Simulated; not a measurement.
**Worked sum: energy of one form of C over another**

This concerns the energy of one form of C over another. The value is E(A) − E(B), in meV per atom.

A: C (P-62c), 28 atoms in the cell: graphite with each flat layer twisted against the next; this is a structure built by hand that this text hasn't matched to a measured one. Conventional cell: a = b = 6.5207 Å, c = 6.8639 Å, α = β = 90.00°, γ = 120.00°.

B: C (graphite, P6₃/mmc), 4 atoms in the cell. Conventional cell: a = b = 2.4650 Å, c = 6.7419 Å, α = β = 90.00°, γ = 120.00°.

Method: PAW, neutral cells at 0 K with nuclei at rest, on structures from PBE+D3(BJ). The program runs with its default PAW set. Other levels take these structures. The lattices are those relaxed with PBE+D3(BJ), so at other levels the solids can be strained, which adds to the spread. Larger cells are relaxed from a start prepared with the learned potential CHGNet, on a coarser mesh till forces fall under 0.03 eV/Å, which some starts already meet.

Total energies of the cells in eV, at zero smearing width. They compare only within one column; the weights balance every element. The k-meshes are 6×6×5 for A and 18×18×6 for B. On a 4×4×4 mesh A's PBE+D3(BJ) energy is -7030.355 eV, lower by nearly the whole difference found below, so differences this small depend strongly on the mesh and are rough.

```csv
cell,atoms,weight,PBE+D3(BJ),PBEsol
A: C (P-62c),28,+1,-7030.26318,-6907.19073
B: C (graphite),4,−7,-1004.33912,-986.75221
```

PBE+D3(BJ): (-7030.26318) − 7 × (-1004.33912) = 0.111 eV; dividing by 28 atoms gives 4 meV/atom.

PBEsol: (-6907.19073) − 7 × (-986.75221) = 0.075 eV; dividing by 28 atoms gives 3 meV/atom.
